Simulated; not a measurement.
Related cells compared by their band gap.

Cell A: BN (P6₃mc), 12 atoms in the cell; this is a cell whose start was taken from, or built on, an entry of a structure database, and that this text hasn't matched to a measured one, k-point mesh 18×18×4 on the run's own vectors.
```
CELL_PARAMETERS angstrom
      2.56011     0.00000     0.00000
     -1.28006     2.21712     0.00000
      0.00000     0.00000    12.59415
ATOMIC_POSITIONS crystal
  B  0.00000 0.00000 0.99972
  N  0.00000 0.00000 0.12538
  B  0.33333 0.66667 0.16710
  N  0.33333 0.66667 0.29171
  B  0.66667 0.33333 0.33322
  N  0.66667 0.33333 0.45788
  B  0.00000 0.00000 0.49972
  N  0.00000 0.00000 0.62538
  B  0.66667 0.33333 0.66710
  N  0.66667 0.33333 0.79171
  B  0.33333 0.66667 0.83322
  N  0.33333 0.66667 0.95788
```

Cell B: BN (P6₃mc), 24 atoms in the cell; this is a cell whose start was taken from, or built on, an entry of a structure database, and that this text hasn't matched to a measured one, k-point mesh 15×15×2 on the run's own vectors.
```xyz
24
Lattice="2.5616 0.0000 0.0000 -1.2808 2.2184 0.0000 0.0000 0.0000 25.1505" Properties=species:S:1:pos:R:3 pbc="T T T"
B      0.0000     0.0000    -0.0043
N      0.0000     0.0000     1.5778
B      0.0000     1.4789     2.1035
N      0.0000     1.4789     3.6723
B      1.2808     0.7395     4.1956
N      1.2808     0.7395     5.7654
B      0.0000     0.0000     6.2885
N      0.0000     0.0000     7.8584
B      0.0000     1.4789     8.3814
N      0.0000     1.4789     9.9513
B      1.2808     0.7395    10.4741
N      1.2808     0.7395    12.0437
B      0.0000     0.0000    12.5709
N      0.0000     0.0000    14.1531
B      1.2808     0.7395    14.6787
N      1.2808     0.7395    16.2476
B      0.0000     1.4789    16.7708
N      0.0000     1.4789    18.3407
B      0.0000     0.0000    18.8637
N      0.0000     0.0000    20.4336
B      1.2808     0.7395    20.9566
N      1.2808     0.7395    22.5266
B      0.0000     1.4789    23.0494
N      0.0000     1.4789    24.6190
```

All numbers come from an electronic-structure code, plane waves with PAW, the program's default PAW set, cutoff 420 eV, 500 eV for r2SCAN. The structures are at rest with PBE; other levels are single points on them. Neutral cells; Fermi-Dirac smearing of at most 0.05 eV in the solids, energies taken to zero width. The lattices are those relaxed with PBE, so at other levels the solids can be strained, which adds to the spread. Larger cells are relaxed from a start prepared with the learned potential CHGNet, on a coarser mesh till forces fall under 0.03 eV/Å, which some starts already meet. Cells are local rest points, mostly with their start's symmetry. A dispersion term ran beside these levels; it doesn't touch the electrons. Gaps are highest filled to lowest empty Kohn-Sham level on the run's k-point mesh, states of defects and surfaces included; edges off the mesh make the true gap smaller, and under 0.08 eV counts as none; a gap is called direct where the least direct separation is within 0.02 eV of it.

### Question
What does PBE give for the band gap of each cell (eV)?

### Answer
```json
[
 {"system": "A", "PBE": "5.19 (indirect)"},
 {"system": "B", "PBE": "4.77"}
]
```

With PBE the value of A exceeds that of B by 0.42 eV.

### Question
Does the picture change with the functional?

### Answer
```tsv
system	r2SCAN
A	5.73 (indirect)
B	5.31
```

With r2SCAN the value of A exceeds that of B by 0.42 eV.
